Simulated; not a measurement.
The parent structure is Li2S in the anti-fluorite structure (space group Fm-3m, No. 225; a = 5.655 Å). Axes: x, y, z lie along the cube axes.

Level of theory: PBEsol, no spin-orbit coupling.

Modification: the cell is scaled by 1.0200 in all directions, atoms relaxed at fixed cell.

Problem. Predict the stress tensor and what it implies for the stiffness.

Solution. Stress of the strained cell less that of the base (GPa, compression positive):
```
  -2.23    0.00    0.00
   0.00   -2.23    0.00
   0.00    0.00   -2.23
```

Then B = −ΔP/(ΔV/V₀) with ΔV/V₀ = 0.0612 gives secant stiffness values (nonlinear terms included at this strain): B ≈ 36 GPa.

As a check, the harmonic strain energy −½ V₀ Δσ:ε is 6.3 meV/atom; the computed energy rise is 6.7 meV/atom.

No phonon test of stability was made.
